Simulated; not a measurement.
# Effective masses and thermopower of CdTe under load (space group F-43m)

Input:

```xyz
2
Lattice="0.0000 3.1425 3.1425 3.1425 0.0000 3.1425 3.1425 3.1425 0.0000" Properties=species:S:1:pos:R:3 pbc="T T T"
Cd     0.0000     0.0000     0.0000
Te     1.5712     1.5712     1.5712
```

Level of theory: PBEsol with spin-orbit coupling, rigid bands (plane waves, PAW). Condition of this run: hydrostatic pressure 5 GPa with spin-orbit coupling (the target of the relaxation). How the cell was made: cell and atoms relaxed with PBEsol, then loaded as said. The zincblende structure is kept, though real CdTe has turned to denser phases (rock salt) at this pressure, so the cell is hypothetical.

```
Property                                                                                                                                                       Value
---------------------------------------------------------------------------------------------------------------------------------------  ---------------------------
band gap                                                                                                                                                     0.66 eV
electron conductivity mass (300 K, dilute)                                                                                                                  0.073 mₑ
hole conductivity mass (300 K, dilute)                                                                                                                       0.45 mₑ
effective density of states N_c (300 K)                                                                                                                  4.5e17 cm⁻³
effective density of states N_v (300 K)                                                                                                                  1.5e19 cm⁻³
density-of-states mass, electrons                                                                                                                           0.068 mₑ
density-of-states mass, holes                                                                                                                                0.70 mₑ
Seebeck coefficient, n-type 1e19 cm⁻³, 300 K                                                                                                                -51 μV/K
Seebeck coefficient, p-type 1e19 cm⁻³, 300 K                                                                                                                249 μV/K
best p-type power factor at 300 K for τ = 10 fs (best axis; densities from 1e16 to 1e21 cm⁻³ tried, whether or not they can be reached)  5.0 μW/(cm·K²) at 3e19 cm⁻³
```

Rigid bands; masses and Seebeck coefficients take one relaxation time τ for all states and one kind of carrier; polarons and phonon drag are left out.
